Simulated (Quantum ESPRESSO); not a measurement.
# Short convergence ladders for TiC (I4mm, 2 atoms in the cell)

```yaml
crystal:
  lattice:
    - [1.52629, -1.52629, 2.15850]
    - [1.52629, 1.52629, 2.15850]
    - [-1.52629, -1.52629, 2.15850]
  atoms:
    - { symbol: Ti, position: [0.02316, 0.98842, 0.98842] }
    - { symbol: C, position: [0.00000, 0.50000, 0.50000] }
```

Base method: PBE, PseudoDojo standard norm-conserving (PBE) pseudopotentials (plane waves; Quantum ESPRESSO).

Base settings: ecutwfc = 85 Ry; occupations = smearing; smearing = fd; degauss = 0.0073499 Ry; potentials = {Ti: Ti.upf, C: C.upf}; K_POINTS = automatic 9 9 9 0 0 0; conv_thr = 1e-10 Ry; mixing_beta = 0.3.

The count of work is k-points × plane waves × bands × iterations; it is no time. 

**The k-point mesh**

The second cell is the first with its lattice scaled by 0.98.

Only quantities that move along the ladder and can be compared are tabulated.

```tsv
K_POINTS	free energy less the last step's (meV/atom)	energy of the compressed cell less the first (meV/atom)	pressure (GPa)	largest difference of a force vector from the last step's (eV/Å)	count of work / last
automatic 2 2 2 0 0 0	693.85	94.74	15.97	0.050	0.029
automatic 4 4 4 0 0 0	23.96	41.57	2.81	0.081	0.076
automatic 6 6 6 0 0 0	3.71	43.55	3.23	0.047	0.25
automatic 9 9 9 0 0 0	0.84	43.58	3.22	0.003	0.61
automatic 12 12 12 0 0 0	0.00	43.54	3.20	0.000	1.0
```

Coarsest K_POINTS that holds the forces within 0.01 eV/Å of the last step, with all finer ones: automatic 9 9 9 0 0 0; the step before is off by 0.047 eV/Å.

Coarsest K_POINTS that holds the pressure within 1 GPa of the last step, with all finer ones: automatic 4 4 4 0 0 0, at 0.076 of the last step's count of work; the step before is off by 13 GPa.

Coarsest K_POINTS that holds the energy of the compressed cell less the first within 1 meV/atom of the last step, with all finer ones: automatic 6 6 6 0 0 0, at 0.25 of the last step's count of work; the step before is off by 2.0 meV/atom.

The energy difference between the two cells stays within 1 meV/atom of the last step's from automatic 6 6 6 0 0 0 on, the total only from automatic 9 9 9 0 0 0 on: much of the error is common to both cells and cancels.

**The k-point mesh at a smearing width of 0.02 eV**

In this ladder: degauss = 0.00147 Ry.

Only quantities that move along the ladder and can be compared are tabulated.

```csv
K_POINTS,free energy less the last step's (meV/atom),pressure (GPa),largest difference of a force vector from the last step's (eV/Å),count of work / last
automatic 5 5 5 0 0 0,17.24,3.32,0.307,0.067
automatic 7 7 7 0 0 0,2.92,3.18,0.057,0.16
automatic 10 10 10 0 0 0,0.31,3.21,0.011,0.40
automatic 14 14 14 0 0 0,0.00,3.16,0.000,1.0
```

Coarsest K_POINTS that holds the forces within 0.02 eV/Å: not settled: the last two steps still differ by 0.011 eV/Å, over half the tolerance, so the ladder does not show it.

Coarsest K_POINTS that holds the free energy within 1 meV/atom of the last step, with all finer ones: automatic 10 10 10 0 0 0, at 0.40 of the last step's count of work; the step before is off by 2.9 meV/atom.

Coarsest K_POINTS that holds the pressure within 0.1 GPa of the last step, with all finer ones: automatic 7 7 7 0 0 0, at 0.16 of the last step's count of work; the step before is off by 0.16 GPa.

**The k-point mesh at a smearing width of 0.3 eV**

In this ladder: degauss = 0.02205 Ry.

Only quantities that move along the ladder and can be compared are tabulated.

```tsv
K_POINTS	free energy less the last step's (meV/atom)	largest difference of a force vector from the last step's (eV/Å)	count of work / last
automatic 5 5 5 0 0 0	5.22	0.011	0.072
automatic 7 7 7 0 0 0	0.94	0.001	0.16
automatic 10 10 10 0 0 0	0.07	0.001	0.46
automatic 14 14 14 0 0 0	0.00	0.000	1.0
```

Coarsest K_POINTS that holds the forces within 0.01 eV/Å of the last step, with all finer ones: automatic 7 7 7 0 0 0, at 0.16 of the last step's count of work; the step before is off by 0.011 eV/Å.

Coarsest K_POINTS that holds the free energy within 0.5 meV/atom of the last step, with all finer ones: automatic 10 10 10 0 0 0; the step before is off by 0.94 meV/atom.

On the base run: the starting cell has typed, rounded lattice constants, without a prior relaxation at this level. Its lattice was rescaled by up to half a per cent. One atom was moved a little off its site on purpose. Spin polarisation is off. In the base run, with a pressure of about 3 GPa the cell is away from its equilibrium volume at this level.
